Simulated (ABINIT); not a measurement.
# Several settings converged on hypothetical zincblende InBi (R3m with one atom displaced, 2 atoms in the cell; real InBi is tetragonal)

```
CELL_PARAMETERS angstrom
      0.00000     3.39369     3.39369
      3.39369     0.00000     3.39369
      3.39369     3.39369     0.00000
ATOMIC_POSITIONS crystal
  In 0.00425 0.00425 0.00425
  Bi 0.25000 0.25000 0.25000
```

Base method: PBEsol, PAW (JTH v2.0 PBE PAW, files made for PBE) (plane waves; ABINIT 10.0.3).

Base settings: pseudos = [In.GGA_PBE-JTH.xml, Bi.GGA_PBE-JTH.xml]; ecut = 20 Ha; pawecutdg = 40 Ha; pawxcdev = 0; ixc = -116133; occopt = 7; tsmear = 0.00367493 Ha; ngkpt = 3 3 3; nshiftk = 1; shiftk = 0 0 0.

The count of work is k-points × plane waves × bands × iterations; it is no time. 

**The cutoff for other potential files**

Level: DFT, PBEsol, plane waves, norm-conserving pseudopotentials (PseudoDojo nc-sr-04 PBEsol standard).

In this ladder: pseudos = [In.upf, Bi.upf]; pawecutdg = default; pawxcdev = default; ixc = default; potentials = PseudoDojo nc-sr-04 PBEsol standard.

The second cell is the first with its lattice scaled by 0.98.

The mesh stays at the base's, so the ladder's end is converged at best in this setting alone.

Only quantities that move along the ladder and can be compared are tabulated.

```tsv
ecut	free energy less the last step's (meV/atom)	energy of the compressed cell less the first (meV/atom)	pressure (GPa)	largest difference of a force vector from the last step's (eV/Å)	count of work / last
16 Ha	17081.85	353.99	-257.16	0.085	0.11
19 Ha	5709.54	10.41	-116.74	0.019	0.13
24 Ha	611.70	28.82	-20.00	0.005	0.20
30 Ha	14.37	22.92	-0.43	0.000	0.28
35 Ha	0.49	22.96	0.48	0.000	0.35
42 Ha	0.24	22.96	0.48	0.000	0.47
52 Ha	0.11	22.96	0.48	0.000	0.64
70 Ha	0.00	22.96	0.48	0.000	1.0
```

Coarsest ecut that holds the energy of the compressed cell less the first within 0.2 meV/atom of the last step, with all finer ones: 30 Ha, at 0.28 of the last step's count of work; the step before is off by 5.9 meV/atom.

Coarsest ecut that holds the forces within 0.005 eV/Å of the last step, with all finer ones: 24 Ha, at 0.20 of the last step's count of work; the step before is off by 0.019 eV/Å.

Coarsest ecut that holds the free energy within 1 meV/atom of the last step, with all finer ones: 35 Ha, at 0.35 of the last step's count of work; the step before is off by 14 meV/atom.

The energy difference between the two cells stays within 1 meV/atom of the last step's from 30 Ha on, the total only from 35 Ha on: much of the error is common to both cells and cancels.

At the lowest cutoff the pressure lies 258 GPa under the last step's, the usual sign of Pulay stress in an incomplete plane-wave basis.

**The density cutoff**

The second cell is the first with its lattice scaled by 0.98.

The mesh stays at the base's, so the ladder's end is converged at best in this setting alone.

Only quantities that move along the ladder and can be compared are tabulated.

| pawecutdg | free energy less the last step's (meV/atom) | energy of the compressed cell less the first (meV/atom) | largest difference of a force vector from the last step's (eV/Å) |
|---|---|---|---|
| 20 Ha | -0.42 | 23.87 | 0.020 |
| 25 Ha | 0.20 | 23.57 | 0.006 |
| 30 Ha | 0.56 | 23.33 | 0.002 |
| 40 Ha | 0.24 | 23.40 | 0.001 |
| 50 Ha | 0.17 | 23.34 | 0.001 |
| 80 Ha | 0.00 | 23.36 | 0.000 |

Coarsest pawecutdg that holds the free energy within 0.5 meV/atom of the last step, with all finer ones: 40 Ha; the step before is off by 0.56 meV/atom.

Coarsest pawecutdg that holds the forces within 0.01 eV/Å of the last step, with all finer ones: 25 Ha; the step before is off by 0.020 eV/Å.

On the base run: the starting cell comes from a database of computed structures (which also holds hypothetical and non-ambient phases and stackings), without a prior relaxation at this level. Its lattice was rescaled by up to half a per cent. One atom was moved a little off its site on purpose. The potentials were made for another functional than the one used. Without a gap this mesh is coarse (it stands for a supercell whose shortest vector is 14 Å).
